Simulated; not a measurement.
A structure of (Hf,Ta)O(O,N) alloy cell HfTa3N3O5 (baddeleyite start) off equilibrium:

```xyz
24
Lattice="4.1848 -0.0049 5.1950 -5.0563 5.1056 -0.0077 -5.0611 -5.1104 0.0058" Properties=species:S:1:pos:R:3 pbc="T T T"
Hf    -4.2709     2.3476     3.6579
Ta    -4.2137    -2.8434     3.7241
Ta    -1.6843     2.7717     1.5312
Ta    -1.7195    -2.3850     1.4524
Ta     2.8967    -0.2309     4.0920
Ta    -2.1307    -0.1470     4.0896
Ta    -3.7306     0.2189     1.0997
Hf    -8.8894     0.2285     1.0800
N      1.4083    -1.2467     5.1391
O     -3.5884    -1.3086     4.9722
N     -2.3293     1.3774     0.1481
N     -7.2656     1.2988     0.1129
N     -2.6717     1.1393     2.6737
N     -2.7439    -3.8122     2.7818
N     -3.0983     3.8364     2.4514
O     -3.2816    -1.2757     2.4865
O     -5.0413     1.6893     1.7306
O     -5.0521    -3.3976     1.8759
O     -0.8604     3.4003     3.4450
O     -0.9850    -1.6435     3.3823
O     -5.5431    -0.8722     0.8177
O     -0.4870    -0.9254     0.8066
O     -5.5148     0.8319     4.3893
O     -0.3946     0.8323     4.3772
```

Calculation: PBE (plane waves to 420 eV, PAW). Spin–orbit coupling is left out; the runs are not spin-polarised. Its k-point mesh 4×4×4, Fermi–Dirac width 0.01 eV.

**Question.** What forces act on the atoms (eV/Å, in the order given), and what is the pressure?

**Answer.** 
| atom | Fx | Fy | Fz |
|---|---|---|---|
| Hf1 | 0.699 | 0.043 | 0.574 |
| Ta2 | -0.078 | 0.082 | -0.001 |
| Ta3 | 0.038 | 0.351 | 0.010 |
| Ta4 | -0.230 | -0.007 | -0.191 |
| Ta5 | -0.015 | -0.221 | -0.238 |
| Ta6 | -0.044 | -0.022 | -0.174 |
| Ta7 | -0.362 | -0.066 | 0.102 |
| Hf8 | 0.376 | 0.042 | 0.518 |
| N9 | -0.231 | -0.099 | 0.122 |
| O10 | -0.183 | -0.169 | 0.184 |
| N11 | 0.053 | 0.041 | -0.271 |
| N12 | 0.180 | 0.120 | -0.090 |
| N13 | 0.125 | -0.072 | -0.383 |
| N14 | 0.243 | -0.091 | -0.093 |
| N15 | 0.001 | 0.179 | 0.161 |
| O16 | -0.074 | -0.063 | 0.045 |
| O17 | -0.088 | -0.144 | -0.284 |
| O18 | -0.272 | 0.045 | 0.074 |
| O19 | -0.038 | 0.119 | 0.007 |
| O20 | -0.077 | 0.151 | -0.081 |
| O21 | 0.344 | -0.057 | 0.111 |
| O22 | 0.014 | -0.118 | -0.151 |
| O23 | -0.380 | -0.096 | -0.140 |
| O24 | 0.001 | 0.050 | 0.190 |

Pressure: -0.54 GPa.
